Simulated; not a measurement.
## HfGeSe (P4/nmm): resistivity and electron-phonon coupling

Given:

```yaml
crystal:
  lattice:
    - [3.67652, 0.00000, 0.00000]
    - [0.00000, 3.67652, 0.00000]
    - [0.00000, 0.00000, 8.12655]
  atoms:
    - { symbol: Hf, position: [0.00000, 0.50000, 0.73723] }
    - { symbol: Hf, position: [0.50000, 0.00000, 0.26277] }
    - { symbol: Ge, position: [0.00000, 0.00000, 0.00000] }
    - { symbol: Ge, position: [0.50000, 0.50000, 0.00000] }
    - { symbol: Se, position: [0.50000, 0.00000, 0.61875] }
    - { symbol: Se, position: [0.00000, 0.50000, 0.38125] }
```

Level of theory: PBEsol, DFPT electron-phonon coupling, linearised Boltzmann equation (plane waves, PAW, scalar-relativistic). How the cell was made: relaxed with this functional, without spin-orbit coupling.

| Item | Result |
|---|---|
| resistivity at 300 K | 12.7 (x), 12.7 (y), 97 (z) μΩ·cm |
| resistivity at 77 K | 1.53 (x), 1.53 (y), 12.5 (z) μΩ·cm |

A metal at this level (no band gap). Only scattering by harmonic phonons is included (no impurities, grain boundaries, electron-electron scattering or thermal expansion). Spin-orbit coupling is left out, which matters with elements this heavy. Values near or above 100 μΩ·cm, or paths under about 2 nm, lie near resistivity saturation, where the Boltzmann equation overshoots. Halving the electron mesh (24x24x12) moves the resistivity by up to 9 % at 300 K. Smearing 0.20 eV; phonons on a 4x4x2 q mesh, which this run doesn't test and which matters most at low temperature.

Formula and space group known from diffraction (Crystallography Open Database), not checked to be the room-temperature form: HfGeSe (P4/nmm).
